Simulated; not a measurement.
This concerns the strain energy of Mg, cell A over cell B. The value is E(A) − E(B), in meV per atom.

A: Mg (hcp, P6₃/mmc), 2 atoms in the cell, strained: lattice held at the given values, k-point mesh 17×17×9 on the run's own vectors.
```
CELL_PARAMETERS angstrom
      3.20306     0.00000     0.00000
     -1.60153     2.77394     0.00000
      0.00000     0.00000     5.23060
ATOMIC_POSITIONS crystal
  Mg 0.33333 0.66667 0.25000
  Mg 0.66667 0.33333 0.75000
```

B: Mg (hcp, P6₃/mmc), 2 atoms in the cell, strained: lattice held at the given values, k-point mesh 17×17×8 on the run's own vectors.
```
Mg
1.0
    3.06159     0.00000     0.00000
   -1.53080     2.65142     0.00000
    0.00000     0.00000     5.72518
Mg
2
Direct
  0.33333   0.66667   0.25000
  0.66667   0.33333   0.75000
```

Plane-wave PAW calculations with the program, its PAW set soft_1, cutoff 420 eV, 500 eV for r2SCAN. The structures are at rest with PBE, within the held lattices; other levels are single points on them. Neutral cells; Fermi-Dirac smearing of at most 0.10 eV in the solids, energies taken to zero width. The lattices are those relaxed with PBE or held as stated, so at other levels the solids can be strained, which adds to the spread. A dispersion term (D3(BJ), or D4 for r2SCAN) was computed beside these levels and is taken off wherever the name lacks it. Nuclei at rest; no vibrational terms. No phonons were computed, so the higher form may be unstable once its symmetry is let go.

Task: Predict the value from r2SCAN.

Result: -52 meV/atom for A less B, so Mg (hcp, P6₃/mmc) (A) lies lower.

Task: List the value at the remaining levels and say how far they part.

Result: 
| Method | value (meV/atom) | less r2SCAN |
|---|---|---|
| PBE | -44 | 8 |

The levels span 8 meV/atom, from r2SCAN (-52) to PBE (-44).
